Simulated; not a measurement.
Consider InP in the zinc blende structure (space group F-43m, No. 216; a = 5.9598 Å). Axes: x, y, z lie along the cube axes.

(Cell as relaxed with PBE.)

Levels (PAW, earlier PAW set): PBE (420 eV, without spin-orbit coupling); PBEsol (420 eV, no spin-orbit coupling).

Each level relaxes its own structure.

| base | PBE | PBEsol |
|---|---|---|
| volume per atom | 26.46 Å³ | 25.40 Å³ |
| lattice parameter a | 5.960 Å | 5.879 Å |
| band gap | 0.44 eV | 0.57 eV |

One thing is altered: uniaxial stress, 3 GPa tension along z; all other stress components relax to zero.

```json
[
 {"quantity": "shortest interatomic distance", "PBE": "2.597 Å", "PBEsol": "___"},
 {"quantity": "mean lateral Poisson ratio", "PBE": "0.32", "PBEsol": "___"},
 {"quantity": "valence-band top at Γ (three highest levels, from the VBM)", "PBE": "0.00, 0.00, -0.32 eV", "PBEsol": "___"},
 {"quantity": "band gap", "PBE": "0.22 eV", "PBEsol": "___"}
]
```

Question: Predict the PBEsol column.

Answer: 
- shortest interatomic distance, PBEsol: 2.560 Å
- mean lateral Poisson ratio, PBEsol: 0.34
- valence-band top at Γ (three highest levels, from the VBM), PBEsol: 0.00, 0.00, -0.33 eV
- band gap, PBEsol: 0.36 eV

PBE's shortest interatomic distance lies 0.037 Å above PBEsol's (1.5 %); PBE's band gap lies 0.14 eV below PBEsol's. Neither level is exact; PBEsol is the comparison here, not a measurement.

Load acts through the strain it causes; cell and atoms are relaxed under it. Stability under load was not tested beyond the relaxation. The zero or small gap of InP under uniaxial stress, 3 GPa tension along z can change with the level of theory.
